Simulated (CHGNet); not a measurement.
## L1₂ (Cu3Au-type) Cu3Au

Level of theory: the machine-learned potential CHGNet-r²SCAN (trained on r²SCAN data).

Cell (relaxed at this level):

```
CELL_PARAMETERS angstrom
      3.73510     0.00000     0.00000
      0.00000     3.73510     0.00000
      0.00000     0.00000     3.73510
ATOMIC_POSITIONS crystal
  Cu 0.00000 0.50000 0.50000
  Cu 0.50000 0.00000 0.50000
  Cu 0.50000 0.50000 0.00000
  Au 0.00000 0.00000 0.00000
```

```json
{
 "lattice_constant_a": "3.735 Å",
 "volume_per_atom": "13.03 Å³/atom"
}
```

Measured, for comparison: lattice constant a 3.75 Å, equilibrium volume per atom 13.18 Å³/atom (temperature not stated, no zero-point or thermal correction; as tabulated in Nepal et al. (2019), arXiv:1905.09348). Computed (rounded) less measured: lattice constant a -0.4 %, equilibrium volume per atom -1.1 %. A static lattice is as a rule a little smaller and stiffer than an uncorrected measurement, which can account for part of this.

A machine-learned potential is trained on density-functional data: it inherits that level's misses and adds fitting errors of its own.

Note: the model gives imaginary modes for this phase (in the spectrum interpolated from a supercell).
